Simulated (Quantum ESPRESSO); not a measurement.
# A self-consistent single point of K3I2Br (P-3m1, 6 atoms in the cell) with Quantum ESPRESSO

Method of the run: PBEsol, GBRV 1.5 ultrasoft (PBESOL) pseudopotentials (plane waves; Quantum ESPRESSO).

This input was run:

```fortran
&CONTROL
   calculation = 'scf'
   prefix = 'K3I2Br'
   outdir = './tmp/'
   pseudo_dir = './'
   verbosity = 'high'
   tprnfor = .true.
   tstress = .true.
/
&SYSTEM
   ibrav = 0
   nat = 6
   ntyp = 3
   ecutwfc = 40
   ecutrho = 200
   occupations = 'fixed'
   nbnd = 28
/
&ELECTRONS
   conv_thr = 1.0d-9
   mixing_beta = 0.4
/
ATOMIC_SPECIES
K     39.0983  k_pbesol_v1.4.uspp.F.UPF
I    126.9045  i_pbesol_v1.uspp.F.UPF
Br    79.9040  br_pbesol_v1.4.uspp.F.UPF
CELL_PARAMETERS {angstrom}
   4.898870075     0.000000000     0.000000000
  -2.449435038     4.242545935     0.000000000
   0.000000000     0.000000000    12.042850000
ATOMIC_POSITIONS {alat}
K     0.000000000    0.000000000    1.229145682
K     0.000000000    0.577350269    0.372013232
K     0.500000000    0.288675135    2.086278132
I     0.000000000    0.577350269    1.656470470
I     0.500000000    0.288675135    0.801820894
Br    0.000000000    0.000000000    0.000000000
K_POINTS {automatic}
5 5 2  0 0 0
```

Output (repeated stretches shortened):

```
     Message from routine setup:
     using ibrav=0 with symmetry is DISCOURAGED, use correct ibrav instead
     G-vector sticks info
     --------------------
     sticks:   dense  smooth     PW     G-vecs:    dense   smooth      PW
     Sum        1177     955    265                80623    57817    8749

     bravais-lattice index     =            0
     lattice parameter (alat)  =       9.2575  a.u.
     unit-cell volume          =    1689.0727 (a.u.)^3
     number of atoms/cell      =            6
     number of atomic types    =            3
     number of electrons       =        48.00
     number of Kohn-Sham states=           28
     kinetic-energy cutoff     =      40.0000  Ry
     charge density cutoff     =     200.0000  Ry
     scf convergence threshold =      1.0E-09
     mixing beta               =       0.4000
     number of iterations used =            8  plain     mixing
     Exchange-correlation= SLA  PW   PSX  PSC
                           (   1   4  10   8   0   0   0)

     crystal axes: (cart. coord. in units of alat)
               a(1) = (   1.000000   0.000000   0.000000 )
               a(2) = (  -0.500000   0.866025   0.000000 )
               a(3) = (   0.000000   0.000000   2.458291 )

     reciprocal axes: (cart. coord. in units 2 pi/alat)
               b(1) = (  1.000000  0.577350 -0.000000 )
               b(2) = (  0.000000  1.154701  0.000000 )
               b(3) = (  0.000000 -0.000000  0.406787 )

     ./k_pbesol_v1.4.uspp.F.UPF
     Pseudo is Ultrasoft + core correction, Zval =  9.0
     Using radial grid of  841 points,  6 beta functions with:
     Q(r) pseudized with  6 coefficients,  rinner =    1.500   1.500   1.500
                                                       1.500   1.500

     ./i_pbesol_v1.uspp.F.UPF
     Pseudo is Ultrasoft + core correction, Zval =  7.0
     Using radial grid of  893 points,  6 beta functions with:
   [... lines left out ...]
         6        Br     tau(   6) = (   0.0000000   0.0000000   0.0000000  )

   Crystallographic axes

     site n.     atom                  positions (cryst. coord.)
         1        K      tau(   1) = (  0.0000000  0.0000000  0.5000000  )
         2        K      tau(   2) = (  0.3333333  0.6666667  0.1513300  )
         3        K      tau(   3) = (  0.6666667  0.3333333  0.8486700  )
         4        I      tau(   4) = (  0.3333333  0.6666667  0.6738300  )
         5        I      tau(   5) = (  0.6666667  0.3333333  0.3261700  )
         6        Br     tau(   6) = (  0.0000000  0.0000000  0.0000000  )

     number of k points=    10
                       cart. coord. in units 2pi/alat
        k(    1) = (   0.0000000   0.0000000   0.0000000), wk =   0.0400000
        k(    2) = (   0.0000000   0.0000000  -0.2033933), wk =   0.0400000
        k(    3) = (   0.0000000   0.2309401   0.0000000), wk =   0.2400000
   [... 7 lines left out ...]

     Dense  grid:    80623 G-vectors     FFT dimensions: (  45,  45, 108)

     Smooth grid:    57817 G-vectors     FFT dimensions: (  40,  40,  96)

     Initial potential from superposition of free atoms

     starting charge      46.4888, renormalised to      48.0000
     Self-consistent Calculation

     iteration #  1     ecut=    40.00 Ry     beta= 0.40
     Davidson diagonalization with overlap

---- Real-time Memory Report at c_bands before calling an iterative solver
           306 MiB given to the printing process from OS
            97 MiB allocation reported by mallinfo(arena+hblkhd)
------------------
     ethr =  1.00E-02,  avg # of iterations =  4.7

     Threshold (ethr) on eigenvalues was too large:
     Diagonalizing with lowered threshold

     Davidson diagonalization with overlap

---- Real-time Memory Report at c_bands before calling an iterative solver
           357 MiB given to the printing process from OS
           116 MiB allocation reported by mallinfo(arena+hblkhd)
------------------
     ethr =  5.71E-04,  avg # of iterations =  7.1

     total energy              =    -342.17584118 Ry
     estimated scf accuracy    <       0.25847434 Ry

     iteration #  2     ecut=    40.00 Ry     beta= 0.40
     Davidson diagonalization with overlap

   [... lines left out ...]
     ethr =  7.68E-05,  avg # of iterations = 18.7

     total energy              =    -342.20807735 Ry
     estimated scf accuracy    <       0.00856638 Ry

   [... 8 blocks of this kind left out ...]

     iteration # 12     ecut=    40.00 Ry     beta= 0.40
     Davidson diagonalization with overlap

---- Real-time Memory Report at c_bands before calling an iterative solver
           382 MiB given to the printing process from OS
           141 MiB allocation reported by mallinfo(arena+hblkhd)
------------------
     ethr =  1.08E-10,  avg # of iterations =  3.8

     total energy              =    -342.21089033 Ry
     estimated scf accuracy    <          4.3E-09 Ry

     iteration # 13     ecut=    40.00 Ry     beta= 0.40
     Davidson diagonalization with overlap

---- Real-time Memory Report at c_bands before calling an iterative solver
           382 MiB given to the printing process from OS
           141 MiB allocation reported by mallinfo(arena+hblkhd)
------------------
     ethr =  8.89E-12,  avg # of iterations = 10.7
     End of self-consistent calculation

          k = 0.0000 0.0000 0.0000 (  7269 PWs)   bands (ev):

   -27.0472 -27.0442 -26.9735 -11.6316 -10.6833 -10.5896 -10.5896 -10.5848
   -10.5848 -10.5570 -10.5510 -10.5239 -10.5239  -9.1375  -8.9889  -0.0558
     0.2018   0.4085   0.4085   1.1333   1.1522   1.1522   1.3295   1.3295
     5.0278   6.5937   6.6107   7.8117

     occupation numbers
     1.0000   1.0000   1.0000   1.0000   1.0000   1.0000   1.0000   1.0000
     1.0000   1.0000   1.0000   1.0000   1.0000   1.0000   1.0000   1.0000
     1.0000   1.0000   1.0000   1.0000   1.0000   1.0000   1.0000   1.0000
     0.0000   0.0000   0.0000   0.0000

          k = 0.0000 0.0000-0.2034 (  7222 PWs)   bands (ev):

   -27.0472 -27.0442 -26.9735 -11.6317 -10.6489 -10.6338 -10.5892 -10.5892
   -10.5845 -10.5845 -10.5235 -10.5235 -10.5075  -9.1408  -8.9861  -0.2027
     0.4065   0.4065   0.6066   0.8313   1.1739   1.1739   1.3090   1.3090
     5.5759   5.8045   6.8172   7.4903

     occupation numbers
     1.0000   1.0000   1.0000   1.0000   1.0000   1.0000   1.0000   1.0000
     1.0000   1.0000   1.0000   1.0000   1.0000   1.0000   1.0000   1.0000
     1.0000   1.0000   1.0000   1.0000   1.0000   1.0000   1.0000   1.0000
     0.0000   0.0000   0.0000   0.0000

   [... 8 blocks of this kind left out ...]

     highest occupied, lowest unoccupied level (ev):     1.3295    5.0278

!    total energy              =    -342.21089033 Ry
     estimated scf accuracy    <          8.8E-10 Ry

     The total energy is the sum of the following terms:
     one-electron contribution =     -91.79522900 Ry
     hartree contribution      =      59.08989217 Ry
     xc contribution           =    -142.36921359 Ry
     ewald contribution        =    -167.13633991 Ry

     convergence has been achieved in  13 iterations

     Forces acting on atoms (cartesian axes, Ry/au):

     atom    1 type  1   force =     0.00000000    0.00000000    0.00000000
     atom    2 type  1   force =     0.00000000   -0.00000000    0.00062801
     atom    3 type  1   force =    -0.00000000    0.00000000   -0.00062801
     atom    4 type  2   force =     0.00000000    0.00000000    0.00050988
     atom    5 type  2   force =    -0.00000000   -0.00000000   -0.00050988
     atom    6 type  3   force =     0.00000000    0.00000000    0.00000000

     Total force =     0.001144     Total SCF correction =     0.000020

          total   stress  (Ry/bohr**3)                   (kbar)     P=       -9.10
  -0.00006189  -0.00000000   0.00000000           -9.10       -0.00        0.00
  -0.00000000  -0.00006189   0.00000000           -0.00       -9.10        0.00
   0.00000000   0.00000000  -0.00006181            0.00        0.00       -9.09

   JOB DONE.
```

The run converged in 13 iterations.

The starting cell comes from a database of computed structures (which also holds hypothetical and non-ambient phases and stackings), without a prior relaxation at this level. Spin-orbit coupling is off.

Cost on one core of a shared machine: roughly 60 s.
